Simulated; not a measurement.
We consider cubic perovskite BaHfO₃, described by PBEsol+SOC (plane waves, PAW).

Settings: plane-wave cutoff 520 eV, 8×8×8 k mesh, Fermi–Dirac smearing 0.01 eV, PAW data made under PBE.

Response to compression and expansion:

| V (Å³/atom) | P (GPa) | direct gap at Γ (eV) |
|---|---|---|
| 13.499 | 12.03 | 3.478 |
| 13.786 | 7.58 | 3.492 |
| 14.073 | 3.58 | 3.500 |
| 14.360 | 0.00 | 3.503 |
| 14.648 | -3.21 | 3.501 |
| 14.935 | -6.10 | 3.494 |
| 15.222 | -8.68 | 3.484 |

The gap at Γ does not follow one straight line over these volumes.

Note: the relaxation could not lower the start's symmetry, so the cell can be a saddle point above a distorted one.
